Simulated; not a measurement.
Starting structure for a constructed model of the (111)A surface of zinc-blende GaSb, Ga-terminated, 2x2 Mg adatom at H3 (bottom of the slab: 3 H on 4 bottom sites).

```
CELL_PARAMETERS angstrom
      8.78596     0.00000     0.00000
     -4.39298     7.60887     0.00000
      0.00000     0.00000    30.50000
ATOMIC_POSITIONS crystal
  Sb 0.00000 0.00000 0.32119
  Sb 0.50000 0.00000 0.32119
  Sb 0.00000 0.50000 0.32119
  Sb 0.50000 0.50000 0.32119
  Ga 0.33333 0.16667 0.35059
  Ga 0.83333 0.16667 0.35059
  Ga 0.33333 0.66667 0.35059
  Ga 0.83333 0.66667 0.35059
  Sb 0.33333 0.16667 0.43879
  Sb 0.83333 0.16667 0.43879
  Sb 0.33333 0.66667 0.43879
  Sb 0.83333 0.66667 0.43879
  Ga 0.16667 0.33333 0.46819
  Ga 0.66667 0.33333 0.46819
  Ga 0.16667 0.83333 0.46819
  Ga 0.66667 0.83333 0.46819
  Sb 0.16667 0.33333 0.55640
  Sb 0.66667 0.33333 0.55640
  Sb 0.16667 0.83333 0.55640
  Sb 0.66667 0.83333 0.55640
  Ga 0.00000 0.00000 0.58580
  Ga 0.50000 0.00000 0.58580
  Ga 0.00000 0.50000 0.58580
  Ga 0.50000 0.50000 0.58580
  Sb 0.00000 0.00000 0.67400
  Sb 0.50000 0.00000 0.67400
  Sb 0.00000 0.50000 0.67400
  Sb 0.50000 0.50000 0.67400
  Ga 0.33333 0.16667 0.70340
  Ga 0.83333 0.16667 0.70340
  Ga 0.33333 0.66667 0.70340
  Ga 0.83333 0.66667 0.70340
  H  0.00000 0.00000 0.26349
  H  0.50000 0.00000 0.26349
  H  0.00000 0.50000 0.26349
  Mg 0.16667 0.33333 0.73651
```

The numbers are results of PBE (plane waves to 420 eV, PAW), not measurements.

Slab: 36 atoms, 14.4 Å thick at the start with caps and adatoms; k 3x3x1, smearing 0.025 eV, dipole-corrected; 8 atoms held, the rest relaxed; start symmetry kept, larger cells not searched; spin-polarised, no spin-orbit, no U. Held atoms (counted from 1): 9, 10, 11, 12, 13, 14, 15, 16.

Q: Which atoms move most when this structure relaxes, how far, and what energy is gained?

A: the energy falls by 1.26 eV. The run ends with a moment of 0.0 μB a cell, a value that depends on the mesh. In PBE it is, or lies within 0.01 eV a 1x1 cell of, the lowest of the 2 structures of its composition computed so far; subsurface sites and larger cells were not tried. Moves over a fifth of the largest (Å, atoms counted from 1):

```tsv
atom	Δx	Δy	Δz
Ga32	0.00	0.00	-0.71
Mg36	0.00	0.00	0.58
Sb4	0.00	0.00	-0.41
Ga29	-0.03	0.02	0.37
Ga31	0.00	-0.04	0.37
Ga30	0.04	0.02	0.35
Sb26	0.00	0.00	0.31
H34	0.03	0.01	0.23
H33	-0.02	0.01	0.23
H35	-0.01	-0.02	0.23
Sb2	-0.03	-0.02	0.19
Ga5	0.00	0.20	0.00
Ga7	0.17	-0.10	0.00
Ga8	-0.17	-0.10	-0.01
Sb1	0.04	-0.02	0.19
Sb3	0.00	0.04	0.19
Ga22	0.01	0.00	0.19
```

Path of the relaxation:

```csv
step,E − E_final (eV)
1,1.258
2,0.648
3,0.326
4,0.140
5,0.042
6,0.006
7,0.001
8,0.000
```
